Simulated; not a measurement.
A structure of (Ru,W) alloy cell Ru3W (hexagonal close-packed start) off equilibrium:

```xyz
32
Lattice="1.3894 -7.1582 -4.4511 -1.4100 7.1440 -4.4343 6.8707 2.3642 4.4629" Properties=species:S:1:pos:R:3 pbc="T T T"
Ru     1.4128    -0.7382    -3.2524
W     -0.0834     1.6019    -3.4732
Ru     1.3867    -5.5803    -3.3345
W      2.8214     6.2246    -3.1668
Ru     2.7038     1.5712    -3.2933
W      2.8369     1.6303     1.2528
Ru     1.2974     3.9284    -3.2698
W      2.7306    -3.2098    -3.4750
Ru     0.0635     6.4088    -3.3901
Ru     6.9110    -0.7723     1.1115
Ru     5.5085     1.5154     1.0756
Ru     4.0977     3.9705    -3.3595
Ru     4.0972     3.9504     1.1724
Ru     4.0972    -0.8526    -3.2690
Ru     5.4981     6.4008     1.1497
Ru     5.5415     1.5401    -3.3044
W      2.7143    -1.7031    -1.0749
W      1.2646     0.8631    -1.0796
Ru     1.3334     0.7635    -5.5630
Ru     4.1434     5.5078    -1.0180
W      4.0904     0.7859    -1.1937
Ru     4.1174     0.7472    -5.5230
Ru     2.7264     3.1813    -1.1143
Ru     4.0743    -3.9397    -1.0781
Ru     2.7023    -1.5706    -5.5457
Ru     0.0042     3.1589    -5.5943
Ru     6.8974     0.7885     3.3145
Ru     5.4217     3.0786    -1.0968
Ru     6.8610    -4.0239    -1.1851
Ru     5.4727    -1.5326    -1.0697
Ru     1.3233    -4.0293    -5.5824
W      6.9437     0.7915    -1.0956
```

These are PBE (plane waves to 420 eV, PAW) values and carry that method's errors. Scalar-relativistic, without spin–orbit coupling; the runs are not spin-polarised. Its k-point mesh 5×5×5, Fermi–Dirac width 0.05 eV.

### Question
What forces act on the atoms (eV/Å, in the order given), and what is the pressure?

### Answer
```csv
atom,Fx,Fy,Fz
Ru1,-0.500,-0.709,-0.361
W2,0.047,-0.322,0.414
Ru3,-0.368,-0.034,0.348
W4,-0.317,0.402,0.183
Ru5,0.185,0.483,-0.452
W6,-0.564,-0.509,0.293
Ru7,0.747,0.088,-0.142
W8,-0.305,0.047,0.127
Ru9,-0.729,-0.383,-0.024
Ru10,-0.250,-0.281,0.359
Ru11,0.104,0.128,0.801
Ru12,0.363,-0.413,0.159
Ru13,0.187,0.691,-0.374
Ru14,0.289,0.169,-0.658
Ru15,-0.238,-0.211,-0.090
Ru16,-0.241,0.226,-0.251
W17,0.160,0.513,-0.403
W18,0.448,-0.293,-0.395
Ru19,0.417,0.483,-0.004
Ru20,-0.017,0.274,-0.312
W21,0.060,-0.154,-0.060
Ru22,0.235,-0.102,0.060
Ru23,0.024,0.311,-0.133
Ru24,0.816,-0.124,0.211
Ru25,0.395,-0.352,-0.004
Ru26,-0.581,0.095,-0.006
Ru27,-0.644,-0.271,0.386
Ru28,0.180,0.932,-0.335
Ru29,-0.078,0.034,0.801
Ru30,0.258,-0.933,-0.339
Ru31,0.263,0.507,0.160
W32,-0.346,-0.292,0.041
```

Pressure: -2.12 GPa.
